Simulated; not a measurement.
CuI (P6_3mc): ε∞ = 6.673, static ε₀ = 7.417, effective LO energy 20.7 meV, electron mass 0.151 mₑ (band masses from PBEsol with spin-orbit coupling, rigid bands, cell and atoms relaxed with PBEsol; dielectric constants and zone-centre modes from the program with LDA on its own relaxed cell).

Task: Work out the Fröhlich coupling α = (1/ε∞ − 1/ε₀) √(m Ry/ħω_LO) and what it means for transport at 300 K.

Result: 1/ε∞ − 1/ε₀ = 0.0150 and √(m × 13.606 eV/ħω) = 9.97, so α = 0.150; in weak coupling the polaron mass is about m(1 + α/6). By the iterated Boltzmann equation for weak coupling, the polar-phonon-limited mobility is 1840 cm²/(V·s) at 300 K (2900 at 200 K, 1480 at 400 K).

Model: isotropic Fröhlich coupling of one parabolic band to one effective longitudinal optical (LO) phonon, from the dielectric constants and phonon modes at the zone centre, chosen so that α equals the sum over the polar modes. Acoustic, nonpolar, intervalley and impurity scattering are left out, and they lower the mobility further; with several valleys or bands the averaged mass is a rough stand-in. Semilocal functionals tend to overestimate ε∞, which makes α low and the mobility high.

Formula and space group known from diffraction (Crystallography Open Database), not checked to be the room-temperature form: CuI (P6_3mc).
